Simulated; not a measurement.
These are PBE (plane waves to 420 eV, PAW) values and carry that method's errors.

End structure:

```xyz
13
Lattice="2.9275 0.0000 0.0000 -2.9275 2.9275 0.0000 0.0000 0.0000 29.5000" Properties=species:S:1:pos:R:3 pbc="T T T"
Mo     0.0000     0.0000     8.0000
Mo    -1.4637     1.4637    10.0701
Mo     0.3937     0.0033    12.2747
Mo    -1.1522     1.4676    15.0318
Mo     0.6280     0.0070    16.9388
Mo    -0.8707     1.4711    19.7439
N      0.0000     0.0000    10.0701
N     -1.4637     1.4637     8.0000
N      0.3631     0.0038    14.6242
N     -1.1247     1.4665    12.8361
N      0.6057     0.0074    19.1698
N     -0.8634     1.4709    17.1955
O     -0.8493     1.4712    21.4188
```

Electrostatic potential energy of an electron, averaged over planes parallel to the surface, in eV from the Fermi level, for one O on a slab of composition MoN (12 atoms a cell, 10.4 Å from the lowest to the highest atom at the start, before relaxing with O), a constructed model, named by its composition alone, at the in-plane lattice given, started with O 1.8 Å from Mo:

(z (Å), V (eV)): (3.54, 3.81); (3.83, 3.80); (4.13, 3.80); (4.42, 3.79); (4.72, 3.78); (5.01, 3.75); (5.31, 3.70); (5.60, 3.60); (5.90, 3.41); (6.19, 3.03); (6.49, 2.29); (6.78, 0.78); (7.08, -2.67); (7.38, -10.64); (7.67, -22.19); (7.96, -28.75); (8.26, -24.96); (8.55, -14.35); (8.85, -6.34); (9.14, -5.47); (9.44, -11.81); (9.73, -22.69); (10.03, -28.98); (10.32, -25.04); (10.62, -14.13); (10.91, -5.44); (11.21, -3.03); (11.50, -6.17); (11.80, -13.20); (12.09, -19.67); (12.39, -23.55); (12.68, -22.39); (12.98, -15.02); (13.27, -5.73); (13.57, -0.55); (13.86, -0.94); (14.16, -7.28); (14.46, -18.21); (14.75, -25.64); (15.04, -24.90); (15.34, -18.36); (15.63, -11.11); (15.93, -6.47); (16.22, -8.89); (16.52, -16.38); (16.81, -25.10); (17.11, -27.70); (17.40, -20.73); (17.70, -9.07); (17.99, -1.77); (18.29, -0.28); (18.58, -2.89); (18.88, -10.70); (19.18, -19.76); (19.47, -24.02); (19.77, -22.23); (20.06, -17.43); (20.36, -9.85); (20.65, -2.73); (20.95, -1.76); (21.24, -3.41); (21.54, -2.91); (21.83, 0.70); (22.12, 4.77); (22.42, 5.78); (22.71, 6.10); (23.01, 6.19); (23.30, 6.22); (23.60, 6.24); (23.89, 6.24); (24.19, 6.24); (24.48, 6.24); (24.78, 6.24); (25.07, 6.24); (25.37, 6.24); (25.66, 6.24)

Slab: 13 atoms; k 14x10x1, smearing 0.1 eV, dipole-corrected; 4 atoms held, the rest relaxed; no symmetry held; no spin, no spin-orbit, no U, no dispersion correction.

### Question
The surface cell has an area of 8.57 Å². What dipole along the normal does the step between the two vacuum levels imply?

### Answer
the top vacuum level lies 2.43 eV above the bottom one; p = −ε₀ A ΔV/e gives -0.115 e·Å a cell.
